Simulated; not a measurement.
## Effect of Sn on a C site, symmetric start on WC

The parent structure is a 16-atom supercell of WC (space group P-6m2, No. 187; a = 2.9126 Å, c = 2.8367 Å) at its relaxed geometry.

Modification: a neutral Sn on a C site, symmetric start, atoms relaxed at fixed cell.

Computed with r2SCAN, without spin-orbit coupling, earlier PAW set. k-mesh 8×8×8 (Γ-centred); smearing 0.05 eV (Fermi–Dirac).

| quantity | base | changed | shift |
|---|---|---|---|
| energy gained by relaxation | – | 6.44 eV | – |
| largest displacement of a host atom from its site in the perfect cell | – | 0.24 Å | – |
| mean distance from the defect site to its nearest host atoms | 220 pm | 239 pm | +19 pm |

Final structure:

```xyz
16
Lattice="5.8251 0.0000 -2.8367 -2.9126 5.0447 0.0000 1.4563 -2.5224 5.6734" Properties=species:S:1:pos:R:3 pbc="T T T"
W     -0.1520    -0.0878    -0.1170
W     -0.1091    -0.0630     2.9671
W     -1.4161     2.5456     0.0161
W     -1.4438     2.5295     2.8271
W      3.0306    -0.0741    -0.1109
W      3.0393    -0.0891     2.9372
W      1.4512     2.6616    -0.1109
W      1.4425     2.6767     2.9372
Sn     1.4427     0.8329     1.4119
C      1.4395     0.8311     4.2095
C      0.0286     3.3797     1.4226
C      2.8790    -1.7010     4.3014
C      4.3403     0.8080     1.4190
C      2.9553     3.3922    -1.4178
C      5.7824    -1.6899     1.4190
C      4.4154     0.8633    -1.4178
```

Cost of the whole job for the changed cell (relaxation, final SCF and bands): roughly 60 core-minutes.

The cell is small, so the values are those of an ordered compound at a high defect concentration; dilute-limit values will differ. The defect started on the symmetric site and kept its symmetry, so it may sit on a saddle. The final runs are not spin-polarised. The defect cell is not spin-polarised.
